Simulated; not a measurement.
System: Ir vacancy in NbIr3 (Pm-3m) (neutral cell). Computed with PBE, PAW (plane waves to 420 eV).

32-site cell at the relaxed PBE lattice, a 2×2×2 k-point mesh shifted by half a step, smearing 0.10 eV, spin-restricted, no finite-size correction. No zero-point or tunnelling terms. Spin-orbit coupling is left out. Forms of the defect that were not tried may lie lower.

Barriers: single points on a 4×4×4 k-point mesh shifted by half a step at the bands' geometries (they differ from the bands' own by up to 0.16 eV, and are uncertain by about as much).

The step: one Ir atom jumps into the vacancy from a nearby Ir site. Atoms about the jump, Cartesian Å from the middle of the jump, before and after:

| atom | x0 | y0 | z0 | x1 | y1 | z1 |
|---|---|---|---|---|---|---|
| Ir1 | 0.98 | 0.00 | -0.98 | -0.98 | 0.00 | 0.98 |
| Ir2 | -0.98 | -1.96 | -0.98 | -0.98 | -1.96 | -0.98 |
| Ir3 | -0.98 | 1.96 | -0.98 | -0.98 | 1.96 | -0.98 |
| Nb4 | 0.93 | 1.91 | 0.99 | 0.99 | 1.91 | 0.93 |
| Nb5 | 0.93 | -1.91 | 0.99 | 0.99 | -1.91 | 0.93 |
| Ir6 | -0.98 | 0.00 | -2.93 | -0.98 | 0.00 | -2.93 |
| Ir7 | -2.93 | 0.00 | -0.98 | -2.93 | 0.00 | -0.98 |
| Ir8 | 2.95 | 0.00 | 0.99 | 2.96 | 0.00 | 0.98 |
| Ir9 | 0.98 | 0.00 | 2.96 | 0.99 | 0.00 | 2.95 |
| Nb10 | 1.00 | 1.97 | -2.93 | 0.99 | 1.91 | -2.89 |
| Nb11 | -2.89 | -1.91 | 0.99 | -2.93 | -1.97 | 1.00 |
| Nb12 | 1.00 | -1.97 | -2.93 | 0.99 | -1.91 | -2.89 |
| Nb13 | -2.89 | 1.91 | 0.99 | -2.93 | 1.97 | 1.00 |

Q: Where do these atoms stand at the saddle point, and how high is it?

A: 
```
atom      x      y      z
----  -----  -----  -----
Ir1   -0.02  -0.01  -0.04
Ir2   -1.03  -2.12  -1.05
Ir3   -1.03   2.10  -1.05
Nb4    1.04   2.07   1.02
Nb5    1.04  -2.09   1.02
Ir6   -0.98  -0.01  -2.92
Ir7   -2.90  -0.01  -1.00
Ir8    2.91  -0.01   0.96
Ir9    0.98  -0.01   2.89
Nb10   1.01   1.85  -2.90
Nb11  -2.88  -1.87   0.99
Nb12   1.01  -1.87  -2.90
Nb13  -2.88   1.85   1.00
```
It lies 2.81 eV above the start and 2.81 eV above the end. The saddle point's order was not checked, and it lies on a symmetry element of the cell, where a band can be held.
